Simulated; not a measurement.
A set of related cells and their Bader charge of Hf.

Cell A: a supercell of 72 sites of AlN (wurtzite, P6₃mc) with Hf on an Al site (4 N at 2.03–2.11 Å); an odd number of electrons; spin state with PBE: net moment 1.0 μB a cell, k-point mesh 3×3×2.
```yaml
crystal:
  lattice:
    - [9.38928, 0.00000, 0.00000]
    - [-4.69464, 8.13136, 0.00000]
    - [0.00000, 0.00000, 10.03480]
  atoms:
    - { symbol: Al, position: [0.22181, 0.11082, 0.24966] }
    - { symbol: Al, position: [0.10528, 0.21786, 0.50093] }
    - { symbol: N, position: [0.22224, 0.11211, 0.44086] }
    - { symbol: N, position: [0.10969, 0.22052, 0.19090] }
    - { symbol: Al, position: [0.22191, 0.11156, 0.74922] }
    - { symbol: Al, position: [0.10988, 0.22104, 0.00091] }
    - { symbol: N, position: [0.22159, 0.11131, 0.93943] }
    - { symbol: N, position: [0.11070, 0.22264, 0.69147] }
    - { symbol: Al, position: [0.21643, 0.44188, 0.24794] }
    - { symbol: Al, position: [0.10529, 0.55476, 0.50093] }
    - { symbol: N, position: [0.20548, 0.43641, 0.43848] }
    - { symbol: N, position: [0.10969, 0.55649, 0.19091] }
    - { symbol: Al, position: [0.21789, 0.44261, 0.75441] }
    - { symbol: Al, position: [0.10988, 0.55616, 0.00091] }
    - { symbol: N, position: [0.22042, 0.44387, 0.94481] }
    - { symbol: N, position: [0.11071, 0.55539, 0.69147] }
    - { symbol: Al, position: [0.22182, 0.77832, 0.24967] }
    - { symbol: Al, position: [0.11173, 0.88953, 0.49896] }
    - { symbol: N, position: [0.22225, 0.77747, 0.44086] }
    - { symbol: N, position: [0.11201, 0.88967, 0.18923] }
    - { symbol: Al, position: [0.22191, 0.77768, 0.74923] }
    - { symbol: Al, position: [0.11163, 0.88948, 0.99915] }
    - { symbol: N, position: [0.22159, 0.77761, 0.93944] }
    - { symbol: N, position: [0.11155, 0.88944, 0.68971] }
    - { symbol: Al, position: [0.55491, 0.11111, 0.24952] }
    - { symbol: Al, position: [0.44361, 0.21743, 0.49949] }
    - { symbol: N, position: [0.55534, 0.11134, 0.44004] }
    - { symbol: N, position: [0.44241, 0.21903, 0.18733] }
    - { symbol: Al, position: [0.55655, 0.11193, 0.74913] }
    - { symbol: Al, position: [0.44317, 0.22026, 0.99827] }
    - { symbol: N, position: [0.55618, 0.11175, 0.93914] }
    - { symbol: N, position: [0.44509, 0.22379, 0.69034] }
    - { symbol: Al, position: [0.55768, 0.44053, 0.24125] }
    - { symbol: Hf, position: [0.45622, 0.56177, 0.49295] }
    - { symbol: N, position: [0.56188, 0.43078, 0.42920] }
    - { symbol: N, position: [0.44372, 0.55551, 0.19577] }
    - { symbol: Al, position: [0.55754, 0.44529, 0.75381] }
    - { symbol: Al, position: [0.44334, 0.55533, 0.00098] }
    - { symbol: N, position: [0.55539, 0.44425, 0.94407] }
    - { symbol: N, position: [0.44083, 0.55408, 0.70276] }
    - { symbol: Al, position: [0.55767, 0.78447, 0.24128] }
    - { symbol: Al, position: [0.44362, 0.89353, 0.49949] }
    - { symbol: N, position: [0.56186, 0.79843, 0.42921] }
    - { symbol: N, position: [0.44241, 0.89070, 0.18735] }
    - { symbol: Al, position: [0.55755, 0.77958, 0.75382] }
    - { symbol: Al, position: [0.44317, 0.89022, 0.99829] }
    - { symbol: N, position: [0.55539, 0.77846, 0.94408] }
    - { symbol: N, position: [0.44509, 0.88861, 0.69034] }
    - { symbol: Al, position: [0.88773, 0.10984, 0.25185] }
    - { symbol: Al, position: [0.77788, 0.22259, 0.49944] }
    - { symbol: N, position: [0.88573, 0.10711, 0.44219] }
    - { symbol: N, position: [0.77746, 0.22239, 0.19206] }
    - { symbol: Al, position: [0.88890, 0.11252, 0.75098] }
    - { symbol: Al, position: [0.77774, 0.22253, 0.00115] }
    - { symbol: N, position: [0.88890, 0.11255, 0.94122] }
    - { symbol: N, position: [0.77790, 0.22261, 0.69032] }
    - { symbol: Al, position: [0.88774, 0.44521, 0.25184] }
    - { symbol: Al, position: [0.77646, 0.56052, 0.50337] }
    - { symbol: N, position: [0.88572, 0.44593, 0.44219] }
    - { symbol: N, position: [0.77967, 0.55699, 0.18792] }
    - { symbol: Al, position: [0.88891, 0.44372, 0.75097] }
    - { symbol: Al, position: [0.77965, 0.55654, 0.99865] }
    - { symbol: N, position: [0.88891, 0.44368, 0.94122] }
    - { symbol: N, position: [0.77906, 0.55528, 0.69475] }
    - { symbol: Al, position: [0.89015, 0.77875, 0.24812] }
    - { symbol: Al, position: [0.77644, 0.88325, 0.50337] }
    - { symbol: N, position: [0.89342, 0.78039, 0.43730] }
    - { symbol: N, position: [0.77966, 0.89001, 0.18794] }
    - { symbol: Al, position: [0.88941, 0.77837, 0.75048] }
    - { symbol: Al, position: [0.77966, 0.89044, 0.99866] }
    - { symbol: N, position: [0.88979, 0.77856, 0.94040] }
    - { symbol: N, position: [0.77907, 0.89113, 0.69475] }
```

Cell B: a supercell of 72 sites of AlN (wurtzite, P6₃mc) with one empty N site amid 4 Al; N off the lattice sites (4 Al at 1.84–2.08 Å and 1 Hf at 2.36 Å); Hf off the lattice sites (6 N at 2.21–2.55 Å and 5 Al at 2.42–2.61 Å); the closest two of these centres are 0.8 Å apart, the farthest 2.4 Å; spin state with PBE: run without spin, k-point mesh 3×3×2.
```yaml
crystal:
  lattice:
    - [9.38928, 0.00000, 0.00000]
    - [-4.69464, 8.13136, 0.00000]
    - [0.00000, 0.00000, 10.03480]
  atoms:
    - { symbol: Al, position: [0.22454, 0.11095, 0.22937] }
    - { symbol: Al, position: [0.10509, 0.21348, 0.47169] }
    - { symbol: N, position: [0.22632, 0.10759, 0.43583] }
    - { symbol: N, position: [0.10114, 0.22546, 0.22849] }
    - { symbol: Al, position: [0.20684, 0.07666, 0.69992] }
    - { symbol: Al, position: [0.08961, 0.21935, 0.03992] }
    - { symbol: N, position: [0.21682, 0.12210, 0.02220] }
    - { symbol: N, position: [0.10463, 0.21209, 0.66342] }
    - { symbol: Al, position: [0.22471, 0.45313, 0.25197] }
    - { symbol: Al, position: [0.10558, 0.56419, 0.48912] }
    - { symbol: N, position: [0.22638, 0.45210, 0.45328] }
    - { symbol: N, position: [0.10951, 0.55909, 0.19698] }
    - { symbol: Al, position: [0.21255, 0.44400, 0.67073] }
    - { symbol: Al, position: [0.11179, 0.55726, 0.00524] }
    - { symbol: N, position: [0.21999, 0.43880, 0.98571] }
    - { symbol: N, position: [0.10602, 0.55958, 0.67955] }
    - { symbol: Al, position: [0.22546, 0.78016, 0.24742] }
    - { symbol: Al, position: [0.10801, 0.88160, 0.47892] }
    - { symbol: N, position: [0.22986, 0.78059, 0.43405] }
    - { symbol: N, position: [0.10637, 0.87949, 0.19699] }
    - { symbol: Al, position: [0.22093, 0.77491, 0.74864] }
    - { symbol: Al, position: [0.11224, 0.89592, 0.00276] }
    - { symbol: N, position: [0.22058, 0.77934, 0.93986] }
    - { symbol: N, position: [0.09868, 0.85972, 0.66636] }
    - { symbol: Al, position: [0.55955, 0.11173, 0.25342] }
    - { symbol: Al, position: [0.44877, 0.22462, 0.48982] }
    - { symbol: N, position: [0.55847, 0.11040, 0.44242] }
    - { symbol: N, position: [0.45880, 0.22956, 0.20201] }
    - { symbol: Al, position: [0.55241, 0.11251, 0.75090] }
    - { symbol: Al, position: [0.44858, 0.21909, 0.01328] }
    - { symbol: N, position: [0.55503, 0.11173, 0.94106] }
    - { symbol: N, position: [0.45093, 0.22940, 0.68018] }
    - { symbol: Al, position: [0.56281, 0.44888, 0.25228] }
    - { symbol: Al, position: [0.45688, 0.56305, 0.49249] }
    - { symbol: N, position: [0.56187, 0.44858, 0.43996] }
    - { symbol: N, position: [0.45099, 0.56129, 0.20278] }
    - { symbol: Al, position: [0.57589, 0.45460, 0.73347] }
    - { symbol: Al, position: [0.44955, 0.56753, 0.01448] }
    - { symbol: N, position: [0.55506, 0.44706, 0.93827] }
    - { symbol: N, position: [0.44983, 0.55455, 0.68483] }
    - { symbol: Al, position: [0.55955, 0.78420, 0.25292] }
    - { symbol: Al, position: [0.44589, 0.89060, 0.50185] }
    - { symbol: N, position: [0.55889, 0.78318, 0.44214] }
    - { symbol: N, position: [0.44706, 0.89132, 0.18900] }
    - { symbol: Al, position: [0.55421, 0.77564, 0.75140] }
    - { symbol: Al, position: [0.44383, 0.89055, 0.99877] }
    - { symbol: N, position: [0.55529, 0.77955, 0.94135] }
    - { symbol: N, position: [0.44383, 0.88837, 0.69224] }
    - { symbol: Al, position: [0.87562, 0.10658, 0.25818] }
    - { symbol: Al, position: [0.77694, 0.22265, 0.50493] }
    - { symbol: N, position: [0.87672, 0.10538, 0.44355] }
    - { symbol: N, position: [0.77785, 0.22331, 0.18876] }
    - { symbol: Al, position: [0.89532, 0.11197, 0.75030] }
    - { symbol: Al, position: [0.77675, 0.22359, 0.99855] }
    - { symbol: N, position: [0.88987, 0.11403, 0.94296] }
    - { symbol: N, position: [0.77856, 0.22156, 0.69480] }
    - { symbol: Al, position: [0.88665, 0.44468, 0.24741] }
    - { symbol: Al, position: [0.78254, 0.55858, 0.49760] }
    - { symbol: N, position: [0.88537, 0.44224, 0.43701] }
    - { symbol: N, position: [0.77861, 0.55730, 0.18634] }
    - { symbol: Al, position: [0.89315, 0.44382, 0.75062] }
    - { symbol: Al, position: [0.77887, 0.55760, 0.99704] }
    - { symbol: N, position: [0.89122, 0.44667, 0.94043] }
    - { symbol: N, position: [0.78981, 0.55949, 0.68737] }
    - { symbol: Al, position: [0.88627, 0.77724, 0.24649] }
    - { symbol: Al, position: [0.77795, 0.88874, 0.50417] }
    - { symbol: N, position: [0.88306, 0.77665, 0.43510] }
    - { symbol: N, position: [0.77789, 0.89094, 0.18811] }
    - { symbol: Al, position: [0.89284, 0.77933, 0.74907] }
    - { symbol: Al, position: [0.77931, 0.89107, 0.99782] }
    - { symbol: N, position: [0.89132, 0.78043, 0.93895] }
    - { symbol: N, position: [0.77775, 0.88729, 0.69409] }
    - { symbol: Hf, position: [0.30030, 0.31262, 0.84466] }
```

Computed with an electronic-structure code (plane waves, PAW), its PAW set soft_1, cutoff 420 eV. The structures are at rest with PBE, within the held lattices. Neutral cells; Fermi-Dirac smearing of at most 0.05 eV in the solids, energies taken to zero width. Larger cells are relaxed from a start prepared with the learned potential CHGNet, on a coarser mesh till forces fall under 0.03 eV/Å, which some starts already meet. No structure search was made; lower ones may exist. Spin-orbit coupling is left out. No search over spin orders was made beyond those shown. Values are for these cell sizes. A dispersion term ran beside these levels; it doesn't touch the electrons. Electrons of density maxima off the nuclei are shared among the atoms. Mean over the atoms, with the range where they differ; positive means electrons lost.

Task: What does PBE give for the Bader charge of Hf of each cell (e)?

Result: 
```
cell   PBE
----  ----
A     1.99
B     0.64
```

With PBE the value of A exceeds that of B by 1.35 e.

The program is a code for electronic structure.
